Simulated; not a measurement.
**Response to strain in YN**

Take YN in the rock salt structure (space group Fm-3m, No. 225) as the base.

```
YN
1.0
    0.00000     2.45292     2.45292
    2.45292     0.00000     2.45292
    2.45292     2.45292     0.00000
N Y
1 1
Direct
  0.00000   0.00000   0.00000
  0.50000   0.50000   0.50000
```

Cartesian axes are those of the cell as printed.

Strains are applied to the cell and any free atomic positions relax; under biaxial strain the out-of-plane vector relaxes too.

All numbers come from Kohn–Sham DFT with the PBE functional, run with PAW and 420 eV plane waves, no spin-orbit coupling.

Notes on the quantities. energy relative to the base: free energy F.

```tsv
variant	energy relative to the base	shortest interatomic distance	band gap
base	0 meV/atom	2.453 Å	0.21 eV
biaxial strain −3.07 %, plane normal [001], relaxed out of plane	+35 meV/atom	2.378 Å	zero
biaxial strain −1.87 %, plane normal [001], relaxed out of plane	+12 meV/atom	2.407 Å	0.10 eV
biaxial strain −0.18 %, plane normal [001], relaxed out of plane	+0.1 meV/atom	[?]	0.20 eV
tensor shear ε_xy = −1.65 %	[?]	2.453 Å	0.13 eV
```

Q: What belongs in the blanks?

A: 
- biaxial strain −0.18 %, plane normal [001], relaxed out of plane, shortest interatomic distance: 2.449 Å
- tensor shear ε_xy = −1.65 %, energy relative to the base: +6.2 meV/atom

Stability against distortions was not tested. All final runs are without spin polarisation. Gaps under 0.05 eV, about the width of the smearing, are given as zero. The zero or small gap of YN can change with the level of theory.
